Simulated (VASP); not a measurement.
# YN: energy against strain

YN (rock salt, Fm-3m, 14.309 Å³/atom and stress up to 0.16 GPa in the relaxed cell, cube axes along x, y and z) under an equal strain ε along x and y, with z held. PBEsol in VASP (plane waves, PAW), 600 eV, 12×12×12 Γ-centred mesh, Gaussian smearing 0.05 eV; ions are relaxed, or left where forces stay under 0.02 eV/Å, within the symmetry of each cell.

Here s stands for strain and y for E less E0.

| strain (%) | E less E0 (meV/atom) |
|---|---|
| -1.50 | 9.17 |
| -1.00 | 4.01 |
| -0.50 | 1.00 |
| 0.00 | 0.00 |
| 0.50 | 0.93 |
| 1.00 | 3.68 |
| 1.50 | 8.14 |
| 3.00 | ? |

The 7 complete rows are fitted with a parabola, y against s. Least squares gives y = 0.001 - 0.2729·s + 3.8457·s². Residuals (row less fit): 0.107, -0.110, -0.099, -0.001, 0.104, 0.106, -0.104; standard error 0.129 (degrees of freedom: 4). Twice the quadratic coefficient over the volume, 2 × 3.8457 meV × 10⁴ × 0.1602 / 14.309 Å³, is the elastic constants 2(C11 + C12) = 861 ± 13 GPa (± standard error of the fit, which holds the terms cut off).

**Question.** What does the fit predict for y at s = 3.00, and how far is the calculated value from it?

**Answer.** y = 0.001 - 0.2729 × 3.0 + 3.8457 × 3.0² = 33.794 meV/atom. The calculation gives 30.93 meV/atom, 2.864 meV/atom below the prediction (9.3 % of the range of y in the table). The row lies outside the fitted rows, so this is an extrapolation. From the scatter of the fitted rows alone, a prediction at this place has a standard error of 0.492 meV/atom, so the miss is 5.8 times that.

A polynomial of degree 3 through the 12 other runs of the series gives 30.80 there, so most of the miss is curvature that the fit leaves out. This level leaves no gap over 0.05 eV at strain -1.50, -1.00, -0.50, 3.00 %. Rows are the converged runs of the series near zero and its far end, less any whose ions stayed unrelaxed beside relaxed ones; series whose fitted rows scatter by over a few per cent of the range, as at a crossing or softening among them, aren't shown in this form. Most that stay on the fit to the last digits aren't either.
